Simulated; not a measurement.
Start of a relaxation of rock-salt YAs (0 0 1) on zinc-blende GaAs (0 0 1) (film strained to the substrate, faces as cut), prepared with a machine-learned potential:

```yaml
crystal:
  lattice:
    - [4.06279, 0.00000, -0.01988]
    - [0.00000, 4.06279, -0.02784]
    - [0.53871, 1.49971, 27.65342]
  atoms:
    - { symbol: As, position: [0.95962, 0.45994, 0.08413] }
    - { symbol: As, position: [0.94507, 0.37118, 0.29704] }
    - { symbol: As, position: [0.44473, 0.91237, 0.19223] }
    - { symbol: As, position: [0.92353, 0.29280, 0.50652] }
    - { symbol: As, position: [0.43450, 0.83113, 0.40193] }
    - { symbol: Ga, position: [0.95109, 0.95029, 0.14229] }
    - { symbol: Ga, position: [0.46514, 0.28278, 0.04513] }
    - { symbol: Ga, position: [0.94052, 0.85707, 0.34926] }
    - { symbol: Ga, position: [0.45321, 0.39650, 0.24493] }
    - { symbol: Ga, position: [0.84774, 0.77678, 0.55442] }
    - { symbol: Ga, position: [0.42655, 0.31409, 0.45219] }
    - { symbol: As, position: [0.47547, 0.20526, 0.74753] }
    - { symbol: As, position: [0.99088, 0.73232, 0.64214] }
    - { symbol: As, position: [0.45113, 0.14117, 0.95960] }
    - { symbol: As, position: [0.96286, 0.67955, 0.85657] }
    - { symbol: Y, position: [0.97512, 0.70466, 0.74979] }
    - { symbol: Y, position: [0.48963, 0.23151, 0.64327] }
    - { symbol: Y, position: [0.95217, 0.64356, 0.96460] }
    - { symbol: Y, position: [0.46307, 0.18044, 0.85429] }
```

The numbers are results of PBE (plane waves to 420 eV, PAW), not measurements. Spin–orbit coupling is left out; the runs are not spin-polarised. Its k-point mesh 8×8×1, Fermi–Dirac width 0.05 eV.

Held fixed: cell quantities a, b, gamma; free forces relaxed under 0.04 eV/Å.

Question: What does it relax into, and how much energy is released?

Answer: The energy falls by 0.549 eV, and the end has space group P1.

```yaml
crystal:
  lattice:
    - [4.06281, 0.00001, -0.01576]
    - [0.00018, 4.06286, 0.01420]
    - [0.56485, 1.78327, 27.26767]
  atoms:
    - { symbol: As, position: [0.95690, 0.51416, 0.07662] }
    - { symbol: As, position: [0.93339, 0.40513, 0.29529] }
    - { symbol: As, position: [0.44567, 0.95445, 0.18982] }
    - { symbol: As, position: [0.91109, 0.30793, 0.50795] }
    - { symbol: As, position: [0.41824, 0.85623, 0.40086] }
    - { symbol: Ga, position: [0.95162, 0.97900, 0.13605] }
    - { symbol: Ga, position: [0.45910, 0.09472, 0.05713] }
    - { symbol: Ga, position: [0.92480, 0.88071, 0.34798] }
    - { symbol: Ga, position: [0.43954, 0.42936, 0.24263] }
    - { symbol: Ga, position: [0.76149, 0.78587, 0.55731] }
    - { symbol: Ga, position: [0.42369, 0.33181, 0.45355] }
    - { symbol: As, position: [0.49228, 0.20455, 0.74851] }
    - { symbol: As, position: [0.02920, 0.75404, 0.64297] }
    - { symbol: As, position: [0.46715, 0.10061, 0.96290] }
    - { symbol: As, position: [0.97886, 0.65416, 0.85671] }
    - { symbol: Y, position: [0.99104, 0.70354, 0.74994] }
    - { symbol: Y, position: [0.52159, 0.25358, 0.64387] }
    - { symbol: Y, position: [0.96733, 0.59836, 0.96292] }
    - { symbol: Y, position: [0.47904, 0.15519, 0.85484] }
```
